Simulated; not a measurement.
## Y_Ga in spinel ZnGa2O4

These are PBE, PAW (plane waves to 420 eV) values and carry that method's errors. The supercell holds 56 host sites (1×1×1 repeats of the unit cell), with a 2×2×2 Γ-centred k-point sampling for the final energies. Site at the start: the Ga site. Energies of charged states are corrected for periodic images (point charge plus alignment at distant sites). Dielectric constants: PBE linear response of the host. Finite-size and sampling errors can reach tenths of an eV here.  Spin–orbit coupling is left out. Each state is the lowest found from its start.

| charge | moment (μB) | point group | largest move off a lattice site (Å) | image correction with alignment (eV) |
|---|---|---|---|---|
| +1* | quenched | – | 0.21 | – |
| 0 | not spin-polarised | D3d | 0.21 | 0.00 |
| −1* | quenched | D3d | 0.20 | – |

* At this level the carrier isn't localised at the defect: at charge +1 holes occupy the valence band; at charge −1 electrons occupy the conduction band. Such a state is shallow or no state of the defect, and this cell gives it no level.

Point groups are those of the whole cell at tolerances of 0.03 and 0.1 Å ("near" where only the looser one holds); none is given for unsettled states.

Starting moments that weren't kept: charge +1 began with 1 μB and ended with 0.0; charge −1 began with 1 μB and ended with 0.0.

Flagged in the runs: a doubtful potential alignment, a host whose relaxation on this sampling wasn't shown to rest.

All states together cost very roughly 80 core-minutes.
